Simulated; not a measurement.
Base system: an 8-atom supercell of Al in the fcc (Cu type) structure (space group Fm-3m, No. 225; a = 3.9920 Å) at its relaxed geometry.

Calculations: Kohn–Sham DFT with the r2SCAN functional, run with PAW and 500 eV plane waves, no SOC. Both 8-atom-cell runs use a 7×7×7 k-mesh; the base's small residual pressure comes from this mesh, as the lattice was relaxed to zero pressure on a denser one.

Base values:

```
Item         Value
--------  --------
Pressure  -0.3 GPa
```

One thing is altered: a neutral Al vacancy, atoms relaxed at fixed cell, starting from a slightly rattled geometry.

What happens to the pressure and largest displacement of a host atom from its site in the perfect cell?

The pressure decreases by 1.6 GPa, from -0.3 GPa to -1.9 GPa; the largest displacement of a host atom from its site in the perfect cell is 0.00 Å. The zero is forced by symmetry: in this small cell every remaining atom sits on an inversion centre between periodic images of the vacancy, so no net force moves it. In a larger cell the vacancy's neighbours are free to relax.

The cell is small, so the values are those of an ordered compound at a high defect concentration; dilute-limit values will differ. The defect cell is not spin-polarised.
